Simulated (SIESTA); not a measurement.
# Short convergence ladders for the (100) slab of GeO2 (cut from a parent of space group no. 136; 6 atoms in the cell)

```
CELL_PARAMETERS angstrom
      4.42200     0.00000     0.00000
      0.00000     2.87430     0.00000
      0.00000     0.00000    17.92678
ATOMIC_POSITIONS crystal
  Ge 0.00000 0.00000 0.56167
  Ge 0.50000 0.50000 0.43833
  O  0.30600 0.00000 0.39048
  O  0.19400 0.50000 0.51381
  O  0.80600 0.50000 0.60952
  O  0.69400 0.00000 0.48619
```

Base method: GGA PBE, numerical atomic orbitals DZP, PseudoDojo PBE standard norm-conserving potentials (rewritten from UPF to PSML) run with SIESTA 5.4.2.

Base settings: XC.functional = GGA; XC.authors = PBE; potentials = PseudoDojo PBE standard; PAO.BasisSize = DZP; PAO.EnergyShift = 0.005 Ry; MeshCutoff = 350 Ry; kgrid.MonkhorstPack = 3 4 1; OccupationFunction = FD; ElectronicTemperature = 0.05 eV; MaxSCFIterations = 150.

Core times come from one kind of shared machine, to one figure; runs under 30 s give none.

**The vacuum**

The mesh stays at the base's, so the ladder's end is converged at best in this setting alone.

Only quantities that move along the ladder and can be compared are tabulated; forces are left out, as grid noise moves with the cell; the gap is left out on so coarse a mesh.

| vacuum between outermost atoms (Å) | free energy less the last step's (meV/atom) |
|---|---|
| 3.0 | -24.03 |
| 4.0 | -6.68 |
| 5.0 | -0.25 |
| 6.0 | -0.04 |
| 7.0 | 0.01 |
| 8.0 | 0.04 |
| 10.0 | 0.01 |
| 12.0 | 0.01 |
| 14.0 | 0.05 |
| 17.0 | 0.01 |
| 20.0 | 0.01 |
| 25.0 | 0.06 |
| 30.0 | 0.00 |

Smallest vacuum between outermost atoms (Å) that holds the free energy within 5 meV/atom of the last step, with all finer ones: 5.0; the step before is off by 6.7 meV/atom.

**The k-point mesh**

Only quantities that move along the ladder and can be compared are tabulated.

| kgrid.MonkhorstPack | free energy less the last step's (meV/atom) | largest difference of a force vector from the last step's (eV/Å) | gap on the mesh (eV) |
|---|---|---|---|
| 2 2 1 | 185.94 | 0.556 | 2.069 |
| 2 3 1 | 28.45 | 0.050 | 1.995 |
| 3 4 1 | 5.62 | 0.011 | 2.043 |
| 3 5 1 | 1.33 | 0.003 | 2.066 |
| 4 5 1 | 1.40 | 0.003 | 2.065 |
| 4 6 1 | 0.40 | 0.001 | 2.009 |
| 5 7 1 | 0.10 | 0.001 | 2.013 |
| 6 8 1 | 0.03 | 0.000 | 2.034 |
| 7 10 1 | 0.00 | 0.000 | 2.008 |
| 8 11 1 | 0.00 | 0.000 | 2.019 |
| 9 13 1 | 0.00 | 0.000 | 2.007 |
| 10 16 1 | 0.00 | 0.000 | 2.007 |
| 12 18 1 | 0.00 | 0.000 | 2.009 |
| 14 21 1 | 0.00 | 0.000 | 2.009 |

Coarsest kgrid.MonkhorstPack that holds the forces within 0.02 eV/Å of the last step, with all finer ones: 3 4 1; the step before is off by 0.050 eV/Å.

Coarsest kgrid.MonkhorstPack that holds the free energy within 2 meV/atom of the last step, with all finer ones: 3 5 1; the step before is off by 5.6 meV/atom.

The gap on the mesh jumps up and down from mesh to mesh; it is no smooth measure of convergence.

**The cutoff of the real-space grid**

The mesh stays at the base's, so the ladder's end is converged at best in this setting alone.

Only quantities that move along the ladder and can be compared are tabulated; the gap is left out on so coarse a mesh.

| MeshCutoff | free energy less the last step's (meV/atom) | largest difference of a force vector from the last step's (eV/Å) | core time / last (rough) |
|---|---|---|---|
| 175 Ry (178 Ry used) | -4.28 | 0.027 | – |
| 210 Ry (220 Ry used) | -2.22 | 0.012 | – |
| 245 Ry (279 Ry used) | -1.18 | 0.009 | 0.5 |
| 298 Ry (301 Ry used) | -1.05 | 0.002 | – |
| 350 Ry (353 Ry used) | -0.40 | 0.004 | 0.6 |
| 420 Ry (434 Ry used) | -0.27 | 0.003 | – |
| 525 Ry (535 Ry used) | -0.10 | 0.001 | 0.9 |
| 700 Ry (713 Ry used) | 0.00 | 0.000 | 1 |

Coarsest MeshCutoff that holds the free energy within 2 meV/atom of the last step, with all finer ones: 245 Ry (279 Ry used); the step before is off by 2.2 meV/atom.

Coarsest MeshCutoff that holds the forces within 0.01 eV/Å of the last step, with all finer ones: 245 Ry (279 Ry used); the step before is off by 0.012 eV/Å.

On the base run: the starting cell has typed, rounded lattice constants, without a prior relaxation at this level. The slab is cut from that crystal, and its faces are unrelaxed. Its lattice was rescaled by up to half a per cent. Spin polarisation is off, though cut faces can carry moments; a gap of a slab can lie between surface states. Values carry the incompleteness of an atom-centred basis. In the base run, forces exceed 1 eV/Å.
